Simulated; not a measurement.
One structure in several materials: (11-20) film, 6 layers, bare

The numbers are results of PBE (plane waves to 420 eV, PAW), not measurements.

Model cells with vacuum, each cut from its own PBE crystal and relaxed in the symmetry of the start; in-plane lattice held, smallest surface cell. Spin was allowed only where a name says so.

Spin-orbit coupling is left out.

```json
[
 {"material": "AlN (wurtzite)", "gap (eV)": "2.96"},
 {"material": "GaN (wurtzite)", "gap (eV)": "1.67"},
 {"material": "SiC (wurtzite, 2H)", "gap (eV)": "?"},
 {"material": "ZnS (wurtzite, the less common polytype)", "gap (eV)": "?"}
]
```

Task: Complete the blanks.

Result: 
- SiC (wurtzite, 2H), gap (eV): 1.60
- ZnS (wurtzite, the less common polytype), gap (eV): 2.47
